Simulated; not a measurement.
Run on Ir (P6_3/mmc, 2 atoms in the cell): zone-centre phonon calculation.

Method: LDA (PW92), default PAW files made with PBE (plane waves).

```
Ir
1.0
    2.75963     0.00000     0.00000
   -1.37982     2.38991     0.00000
    0.00000     0.00000     4.47568
Ir
2
Direct
  0.66667   0.33333   0.75000
  0.33333   0.66667   0.25000
```

Reference input (self-consistent single point, DFT, LDA (PW92), plane waves, default PAW files made with PBE): basis.ecutwfc = 420 eV; kpoints.mp_grid.grid = 14 14 8; hamiltonian.xc = lda; hamiltonian.pseudopotentials = {kind: paw} (the program's default PAW files); scf.occupations.method = gaussian; scf.occupations.width = 0.1 eV. This run's input differs from it in these lines:

Input:
```diff
@@ -17,7 +17,5 @@
 scf:
-  occupations: { method: gaussian, width: 0.1 eV }
-output:
-  forces: true
-  eigenvalues: true
-  stress: true
+  occupations: { method: gaussian, width: 0.05 eV }
+phonons:
+  method: dfpt
```

Log, with long lists cut:

```
SCF iter   1: F=—  HF=-23326.506167 eV  |F-HF|=—  |Δ(HF+E_count)|=         —  Δρ=9.91e-3  dr2=8.69e-3  ethr=1.77e-3  ⟨swp⟩=4.7  Hψ=23098  notcnv=0
all-band conjugate gradients solve this SCF's bands
preconditioner: auto → none
SCF iter   2: F=—  HF=-23326.506905 eV  |F-HF|=—  |Δ(HF+E_count)|=   7.38e-4  Δρ=5.57e-3  dr2=2.78e-3  ethr=2.56e-5  ⟨swp⟩=2.2  Hψ=10013  notcnv=0
SCF iter   3: F=—  HF=-23326.506933 eV  |F-HF|=—  |Δ(HF+E_count)|=   2.73e-5  Δρ=2.68e-4  dr2=8.57e-6  ethr=8.17e-6  ⟨swp⟩=2.0  Hψ=7960  notcnv=0
SCF iter   4: F=—  HF=-23326.506933 eV  |F-HF|=—  |Δ(HF+E_count)|=   1.31e-7  Δρ=6.56e-5  dr2=6.05e-7  ethr=2.52e-8  ⟨swp⟩=2.4  Hψ=10742  notcnv=0
SCF iter   5: F=—  HF=-23326.506931 eV  |F-HF|=—  |Δ(HF+E_count)|=   1.37e-6  Δρ=1.02e-5  dr2=1.13e-8  ethr=1.78e-9  ⟨swp⟩=2.6  Hψ=9509  notcnv=0
SCF iter   6: F=—  HF=-23326.506931 eV  |F-HF|=—  |Δ(HF+E_count)|=   2.82e-9  Δρ=8.95e-7  dr2=1.09e-10  ethr=3.33e-11  ⟨swp⟩=2.0  Hψ=8302  notcnv=0
SCF iter   7: F=-23326.506931 eV  HF=-23326.506931 eV  |F-HF|=7.28e-12  |Δ(HF+E_count)|=  2.55e-11  Δρ=2.29e-7  dr2=6.26e-12  ethr=1.00e-12  ⟨swp⟩=6.1  Hψ=25688  notcnv=0
SCF 1 converged in 7 iterations: F = -23326.506931 eV  dr2 = 6.26e-12
DFPT response loops at Γ: preconditioner auto → Kerker (q_TF=auto, 2.793 Å⁻¹) (partly filled bands, converged f_vac=0.000) …
Free energy (F): -23326.506931 eV
Internal energy: -23326.503071 eV  (E = F + TS)
E sigma→0 (E₀):  -23326.505001 eV
Entropy (-TS):   -0.003860 eV (-1.930 meV/atom)
Fermi energy:    24.239542 eV
--- Phonons (Γ-DFPT): 2 representative perturbations + reference, on 285 of 1568 k-points (Σ response iterations 6) ---
  k mesh reduced under 4 symmetry operations, with k and −k counted as one. Each operation leaves every solved displacement unchanged or reverses it
  ASR residual: 1.618e-4 → 0.000e0 eV/Å²; symmetrization residual: 4.832e-13 eV/Å²
  ASR residual per site (eV/Å²): 1.62e-4 1.62e-4
  Γ frequencies (cm⁻¹): 0.00 0.00 0.00 110.28 110.28 174.21
  non-analytic LO–TO correction: not included (Born effective charges unavailable; polar crystals: no LO–TO splitting at Γ)
```

The run converged in 7 iterations. 

Summary of the result:
| Item | Value |
|---|---|
| Free energy E − TS (on the zero of these files) | -23326.5069 eV |
| Fermi level (on the code's own zero) | 24.24 eV |
| Zone-centre frequencies (cm⁻¹; negative means imaginary) | 0, 0, 0, 110, 110, 174 |

The starting cell comes from a database of computed structures (which also holds hypothetical and non-ambient phases and stackings), without a prior relaxation at this level. It is hcp, whereas iridium's stable phase is fcc. At this level the cell is stretched (pressure about -20.6 GPa in the reference run), so the optical frequencies belong to this expanded cell, not to hcp Ir at its LDA equilibrium volume. Its lattice was rescaled by up to half a per cent. Spin polarisation is off.
